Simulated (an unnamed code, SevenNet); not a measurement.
For SiS2 (I-42d, No. 122, 6 atoms in the primitive cell, a and c for the conventional cell of 12; start mp-7583; this is the high-pressure form, and the ambient-pressure phase is orthorhombic), the machine-learned potential SevenNet-0 (trained on PBE and PBE+U data) gives:

```
Quantity             Result
------------------  -------
lattice constant a  5.652 Å
c axis length       8.720 Å
```

Q: What does PBE0 in the unnamed code (plane waves, PAW) give for the same quantities?

A: 
- lattice constant a: 5.581 Å (drops by 1.3 %)
- lattice parameter c: 8.671 Å (drops by 0.6 %)

Changes are worked out from the printed values.

Unless a cell is named, each level is at its own relaxed cell (SevenNet-0 23.22, PBE0 22.50 Å³/atom).

Caveats: the relaxation could not lower the start's symmetry, so the cell can be a saddle point above a distorted one (SevenNet-0, PBE0). The unnamed code's density-functional and Hartree–Fock values are scalar-relativistic unless marked +SOC, with PAW data made under PBE.

A start named mp-… is a Materials Project structure, which need not be a measured phase.

The unnamed code is a quantum-chemistry and plane-wave program.
